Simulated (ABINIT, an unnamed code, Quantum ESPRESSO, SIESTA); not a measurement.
**One structure in several programs: LiLaO₃ (Pm-3m, 5 atoms in the cell)**

Self-consistent single point, without spin polarisation in every program. Li⁺ and La³⁺ can't fill the oxygen 2p bands here, so the cell is a metal with holes on oxygen; magnetic states were not tried.

```
CELL_PARAMETERS angstrom
      3.82263     0.00000     0.00000
      0.00000     3.82263     0.00000
      0.00000     0.00000     3.82263
ATOMIC_POSITIONS crystal
  Li 0.50000 0.50000 0.50000
  La 0.00000 0.00000 0.00000
  O  0.50000 0.50000 0.00000
  O  0.00000 0.50000 0.50000
  O  0.50000 0.00000 0.50000
```

Shared settings, as the unnamed code writes them: kpoints.mp_grid.grid = 4 4 4; scf.occupations.method = fermi_dirac; scf.occupations.width = 0.0073 Ry. Potentials and cutoffs stand in the table.

```csv
code,model,pressure (GPa),cutoff
unnamed code,"PBEsol, PAW files made with PBE",-8.21,default
ABINIT,"PBEsol, norm-conserving pseudopotentials (PseudoDojo nc-sr-04 PBEsol standard)",-7.93,55 Ha
Quantum ESPRESSO,"PBEsol, GBRV 1.5 ultrasoft (PBESOL) pseudopotentials",-7.48,40 Ry
SIESTA,"GGA PBEsol, numerical atomic orbitals DZP, PseudoDojo PBEsol standard norm-conserving potentials (rewritten from UPF to PSML)",-7.51,grid 400 Ry
```

The spread over the programs that give each value: pressure within 0.73 GPa.

SIESTA uses small atom-centred bases, whose incompleteness enters pressures, forces and empty levels differently from a plane-wave cutoff. The unnamed code's pressure is given at a fixed set of plane waves, as the other plane-wave codes print theirs; with its correction for the finite basis it is -7.76 GPa (the shift of 0.45 GPa shows how far the cutoff is from converged).

On the base mesh (6 6 6) the same programs gave: the unnamed code pressure -8.21 GPa; Quantum ESPRESSO pressure -7.46 GPa; ABINIT pressure -7.93 GPa; SIESTA pressure -7.48 GPa.

The starting cell comes from a database of computed structures (which also holds hypothetical and non-ambient phases and stackings), without a prior relaxation at this level.

Left out of this page: CP2K (on another mesh); Elk and FLEUR (not drawn, or without a comparable value).

Keys are those of the unnamed code.
